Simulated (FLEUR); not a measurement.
Input and output of a self-consistent single point for Nb (Im-3m, 1 atom in the cell) (FLEUR).

Method: PBE, all-electron FLAPW (FLEUR), scalar-relativistic valence.

```
Nb
1.0
   -1.65825     1.65825     1.65825
    1.65825    -1.65825     1.65825
    1.65825     1.65825    -1.65825
Nb
1
Direct
  0.00000   0.00000   0.00000
```

Reference input (self-consistent single point, DFT, PBE, all-electron FLAPW (FLEUR), scalar-relativistic valence): Kmax = 4 1/bohr; GmaxXC = 14 1/bohr; xcFunctional = pbe; jspins = 1; l_soc = F; mode = hist; fermiSmearingEnergy = 0.00367493 Htr; mesh (inpgen div1-3) = 10 10 10; inpgen gamma flag = true; Gmax = 14 1/bohr; numbands = 0; maxIterBroyd = 15. This run's input differs from it in these lines:

```diff
@@ -13,3 +13,3 @@
 &comp jspins=1 /
-&kpt div1=10 div2=10 div3=10 gamma=t /
+&kpt div1=16 div2=16 div3=16 gamma=t /
 &end /
@@ -33,3 +33,3 @@
    <cell>
-      <bzIntegration valenceElectrons="13.0" mode="hist" fermiSmearingEnergy="0.00367493">
+      <bzIntegration valenceElectrons="13.0" mode="gauss" fermiSmearingEnergy="0.00073499">
          <kPointListSelection listName="default-1"/>
```

Output (repeated stretches shortened):

```
 Iteration:     1   Distance:      12.10467134 me/bohr^3
 Iteration:     2   Distance:      11.10051652 me/bohr^3
 Iteration:     3   Distance:       4.23106814 me/bohr^3
 Iteration:     4   Distance:       2.43662082 me/bohr^3
 Iteration:     5   Distance:       1.44070277 me/bohr^3
   [... 5 lines left out ...]
 Iteration:    11   Distance:       0.00087398 me/bohr^3
 Iteration:    12   Distance:       0.00006309 me/bohr^3
 Iteration:    13   Distance:       0.00003561 me/bohr^3
 Iteration:    14   Distance:       0.00000552 me/bohr^3
 Run finished successfully
 Stop message:
   Structural relaxation: Done

[file out, last iteration]
             iter=     15
[...]
          total density-effective poten   -6.2151414697E+03
          total charge density-energy d   -1.1909346420E+02
 Updated energy parameters for spin:           1
[...]
FERMIE:
          first approx. to ef    (T=0)  :   0.484499 htr   (energy of the highest occ. eigenvalue)
          number of occ. states  (T=0)  :        931
          first approx. to seigv (T=0)  :  -4.676202 htr
          sum of weights of occ. states :   6.503662
          sum of semicore charge        :   0.000000 e
          fermi energy=   0.48426 har   work function= -13.17729 ev
          number of valence electrons=  13.00000
   [... lines left out ...]
          total moment                 =     0.00000
 Direct bandgap for spin            1 :    7.2563112405205077E-003  Htr
   [... lines left out ...]
 ---->    (input%tkb*entropy) TS=              0.0000000000 htr
 ---->    free energy=                     -3820.4740809045 htr
      extrapolation for T->0
 ---->    total electron energy=           -3820.4740809045 htr
 ***** TOTAL FORCES ON ATOMS *****
 TOTAL FORCE FOR ATOM TYPE=  1  X=  0.000   Y=  0.000   Z=  0.000
                       FX_TOT= 0.000000 FY_TOT= 0.000000 FZ_TOT= 0.000000
 Structural relaxation: Done
```

The run converged in 14 iterations. FLEUR gives forces in its relaxation mode, with a further iteration, so its stop message speaks of a relaxation. 

The starting cell has typed, rounded lattice constants, without a prior relaxation at this level. Its lattice was rescaled by up to half a per cent. Spin polarisation is off. Values depend on the basis (sphere radii, cutoffs, local orbitals), which need not be converged. The log's line on a gap gives a spacing of levels on this mesh, which the program prints for metals too. With mode gauss the program prints TS = 0, so the total that it calls a free energy is the internal energy. The "work function" is only the Fermi energy with its sign changed, since a bulk crystal has no vacuum level.

Cost on one core of a shared machine: roughly 40 s.
